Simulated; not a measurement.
The parent structure is Pb in the fcc (Cu type) structure (space group Fm-3m, No. 225; a = 5.0400 Å; relaxed with 0.1 eV smearing). Axes: x, y, z lie along the cube axes.

Calculations: PBE, without spin-orbit coupling.

Before the change:

The pressure is 0.0 GPa and the shortest interatomic distance is 3.564 Å.

Perturbation: biaxial strain +2.00 %, plane normal [001], relaxed out of plane (Cartesian); in-plane vectors clamped, the third vector and the atoms free.

**Question.** What does the calculation give for the out-of-plane strain after the change?

**Answer.** The out-of-plane strain comes out as -2.96 %.

**Question.** What happens to the pressure?

**Answer.** The pressure (mean of the normal stresses, compression positive) goes from zero to -0.3 GPa.

**Question.** Predict the new shortest interatomic distance.

**Answer.** The shortest interatomic distance shrinks by 0.016 Å to 3.548 Å.

No phonon test of stability was made.
